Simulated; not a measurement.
MgS, response to strain

Base system: MgS in the rock salt structure (space group Fm-3m, No. 225; a = 5.2030 Å). Axes: x, y, z lie along the cube axes.

Strains are applied to the cell, with its other strains held at zero, and any free atomic positions relax.

Computed with r2SCAN, PAW, 500 eV (no spin-orbit coupling).

Notes on the quantities. energy relative to the base: free energy F.

```tsv
case	electron mass	band gap	energy relative to the base
base	0.53 mₑ along k, 0.31 mₑ across (at X)	3.46 eV	0 meV/atom
uniaxial strain ε_zz = −3.00 %	0.51 mₑ along k, 0.32 mₑ across (at X)	3.38 eV	+8.5 meV/atom
uniaxial strain ε_zz = −2.50 %	0.50 mₑ along k, 0.31 mₑ across (at X)	3.39 eV	+5.8 meV/atom
uniaxial strain ε_zz = −2.00 %	0.51 mₑ along k, 0.31 mₑ across (at X)	3.40 eV	+3.6 meV/atom
uniaxial strain ε_zz = −1.50 %	0.51 mₑ along k, 0.31 mₑ across (at X)	3.42 eV	+2.0 meV/atom
uniaxial strain ε_zz = −1.00 %	0.53 mₑ along k, 0.31 mₑ across (at X)	3.43 eV	+0.9 meV/atom
uniaxial strain ε_zz = −0.50 %	0.52 mₑ along k, 0.31 mₑ across (at X)	[?]	+0.2 meV/atom
```

**Question.** Fill in the withheld band gap from the trend.

**Answer.** 
- uniaxial strain ε_zz = −0.50 %, band gap: 3.45 eV

Masses are band curvatures over ±0.01 Å⁻¹ around the edge, and steps of 0.01 mₑ between rows are scatter. Along k means along the line from Γ to the band edge. Whether these cells are dynamically stable was not tested.
